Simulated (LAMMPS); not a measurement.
Chemical order in Si (diamond structure) with 50 % of Si sites Ge, bulk, by atom swaps with MD.

Level of theory: classical MD, pair style tersoff, file SiCGe.tersoff (SiCGe.tersoff-Si(D)-Ge), run in LAMMPS.

```json
[
 {"T (K)": "430", "Warren-Cowley parameter Ge-Si, first shell (negative: neighbours more often than at random; error set to 0.002 at least)": "-0.003 ± 0.004", "energy change": "0 meV/atom"},
 {"T (K)": "720", "Warren-Cowley parameter Ge-Si, first shell (negative: neighbours more often than at random; error set to 0.002 at least)": "0.010 ± 0.007", "energy change": "-1 meV/atom"},
 {"T (K)": "1010", "Warren-Cowley parameter Ge-Si, first shell (negative: neighbours more often than at random; error set to 0.002 at least)": "-0.012 ± 0.006", "energy change": "0 meV/atom"}
]
```

The ± values are statistical; the model's systematic error is not in them.
